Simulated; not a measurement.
Take CsPbCl$_{3}$ in the cubic perovskite structure (space group Pm-3m, No. 221; a = 5.736 Å) as the base. Axes: x, y, z lie along the cube axes.

Perturbation: the symmetric strain tensor [-0.0097 -0.0022 -0.0100; -0.0022 -0.0041 0.0034; -0.0100 0.0034 -0.0155]; the atoms relax in the strained cell.

Levels (PAW): PBE (420 eV, no SOC); r2SCAN (500 eV, no spin-orbit coupling); HSE06 (420 eV, no spin-orbit coupling); PBE+SOC (420 eV, noncollinear with spin-orbit coupling).

One geometry, relaxed with PBE, under each level:

| level | band gap | lowest conduction level above the VBM at special points | electron mass | pressure |
|---|---|---|---|---|
| PBE | 2.06 eV | R 2.06 eV; U 2.59 eV; T 2.60 eV; V 2.61 eV | – | 0.70 GPa |
| r2SCAN | 2.42 eV | R 2.42 eV; U 2.97 eV; T 2.98 eV; V 2.99 eV | – | -0.07 GPa |
| HSE06 | 2.75 eV | R 2.75 eV; U 3.32 eV; T 3.32 eV; Γ 4.28 eV (V not evaluated) | – | – |
| PBE+SOC | 0.87 eV | R 0.87 eV; U 1.75 eV; T 1.75 eV; V 1.76 eV | 0.17 mₑ (at R) | 0.60 GPa |

Single points use the geometry relaxed with PBE. Their cutoffs differ, which shifts pressures a little. The hybrid gap comes from the SCF mesh plus the semilocal run's edge points and a few special points and is an upper bound. The spin-orbit shifts are approximate. Spin-orbit coupling, missing from the scalar runs, can matter with Pb. Masses are band curvatures over ±0.01 Å⁻¹ around the edge. No phonon test of stability was made. Many cubic perovskites are stable only at high temperature; tilts and polar distortions were not tested. This is not the structure that CsPbCl3 has at room temperature and ambient pressure. Labels are those of the standard path for the cell's own space group.
